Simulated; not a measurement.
Defect: interstitial Na in zinc-blende AlP, charge state +1. The step: Na moves alone to another site; the atom moves 2.39 Å along (-0.25, -0.25, -0.25) of the unit cell; the moving atom starts with neighbours 6 Al at 2.86; 4 P at 2.48 Å and ends with 4 Al at 2.59; 6 P at 2.76 Å. DFT values are from the program (plane-wave PAW, 420 eV unless said) in a cell of 64 host sites, spin-restricted, static, with no finite-size correction. The charge state is imposed; whether it is stable for some Fermi level was not computed. Sites that were not tried may lie lower. The start lies 0.047 eV above the lowest site run (PBE). For the PBE band: the saddle point's order was not checked, and it lies on a symmetry element of the cell, where a band can be held.

```tsv
Level	Forward barrier (eV)	Cost of the band or of the saddle's single point
CHGNet universal potential (has no charge state), its own band	0.31	-
PBE, a 2×2×2 k-point mesh shifted by half a step, band relaxed	0.99	about 50 core-minutes (a rough figure)
PBE, a 3×3×3 k-point mesh shifted by half a step, same geometries	0.99	roughly 9 core-minutes
r2SCAN at 500 eV, a 2×2×2 k-point mesh shifted by half a step, same geometries	1.08	around 6 core-minutes (rough)
```

The program is a first-principles code.
